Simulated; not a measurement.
Partial pair distribution functions of a relaxed model of amorphous Si$_{48}$N$_{60}$, broadened by 0.06 Å; density 2.80 g/cm³. The numbers are results of PBE, scalar-relativistic without spin-orbit coupling (plane waves to 420 eV, PAW), not measurements. The usual formal charges leave 12 electrons over, so the level spacing at the Fermi energy parts defect or band states and needn't be the band gap.

It comes from a melt-quench run on a machine-learned potential (CHGNet), relaxed afterwards by DFT. N atoms were pushed apart under 1.9 Å during the dynamics, to hinder bonds among them. The hot cell was allowed to widen where its pressure passed 15 GPa, and was brought back towards the set density. It is the lowest in DFT energy of 2 quenches. It is a model cell: composition and starting density were chosen by hand, and all elements were melted together. No dispersion term was used. Its density was set to 2.80 g/cm³ and ended there. The simulated quench (nominally 150 K/ps over its main leg) is rapid and tends to freeze in more defects than a deposited or slowly cooled glass has. Values belong to this one cell and scatter from quench to quench. The volume was held where the preparation left it, at a PBE pressure of -4.2 GPa (tension). Stress components on the final sampling reach 6.2 GPa.

| r (Å) | g Si-N | g Si-Si | g N-N |
|---|---|---|---|
| 1.50 | 0.01 | 0.00 | 0.00 |
| 1.60 | 0.84 | 0.00 | 0.00 |
| 1.70 | 6.93 | 0.00 | 0.00 |
| 1.80 | 9.50 | 0.00 | 0.00 |
| 1.90 | 3.04 | 0.00 | 0.00 |
| 2.00 | 0.42 | 0.00 | 0.00 |
| 2.10 | 0.03 | 0.01 | 0.00 |
| 2.20 | 0.00 | 0.09 | 0.00 |
| 2.30 | 0.01 | 0.21 | 0.04 |
| 2.40 | 0.04 | 0.60 | 0.49 |
| 2.50 | 0.04 | 1.24 | 0.90 |
| 2.60 | 0.12 | 0.87 | 1.16 |
| 2.70 | 0.15 | 0.50 | 2.28 |
| 2.80 | 0.17 | 1.32 | 3.23 |
| 2.90 | 0.28 | 2.12 | 3.35 |
| 3.00 | 0.50 | 2.83 | 3.08 |
| 3.10 | 0.49 | 2.52 | 1.82 |
| 3.20 | 0.76 | 2.51 | 1.24 |
| 3.30 | 0.90 | 1.86 | 0.89 |
| 3.40 | 1.14 | 0.89 | 0.47 |
| 3.50 | 1.15 | 0.49 | 0.28 |
| 3.60 | 1.12 | 0.34 | 0.46 |
| 3.70 | 1.22 | 0.42 | 0.45 |
| 3.80 | 1.16 | 0.47 | 0.39 |
| 3.90 | 1.31 | 0.48 | 0.50 |
| 4.00 | 1.48 | 0.45 | 0.46 |
| 4.10 | 1.66 | 0.65 | 0.49 |
| 4.20 | 1.64 | 0.99 | 0.73 |
| 4.30 | 1.39 | 0.93 | 0.80 |
| 4.40 | 1.38 | 0.81 | 0.77 |
| 4.50 | 1.34 | 0.81 | 0.71 |
| 4.60 | 1.10 | 1.00 | 0.89 |
| 4.70 | 0.98 | 1.07 | 1.04 |
| 4.80 | 0.74 | 1.27 | 1.25 |
| 4.90 | 0.60 | 1.16 | 1.43 |
| 5.00 | 0.57 | 0.94 | 1.23 |
| 5.10 | 0.53 | 0.94 | 1.33 |
| 5.20 | 0.56 | 1.17 | 1.35 |
| 5.30 | 0.53 | 1.17 | 1.39 |
| 5.40 | 0.74 | 1.06 | 1.50 |

Within 2.12 Å each Si has 3.81 N neighbours on average.
